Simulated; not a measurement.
# Rutile IrO2

All values below come from r²SCAN (PAW).

Settings: plane-wave cutoff 500 eV, 14×8×1 k mesh (along the axes of the cell as run), Fermi–Dirac smearing 0.05 eV, scalar-relativistic PAW data made under PBE.

Cell: relaxed at this level.

| Property | Value |
|---|---|
| surface energy of the (110) face | 1.78 J/m² |
| work function of the (110) face | 6.04 eV |

The slab of 24 atoms is relaxed and unreconstructed.

Spin–orbit coupling is not included.

Static lattice: no zero-point or thermal effects.

The program is an electronic-structure code.
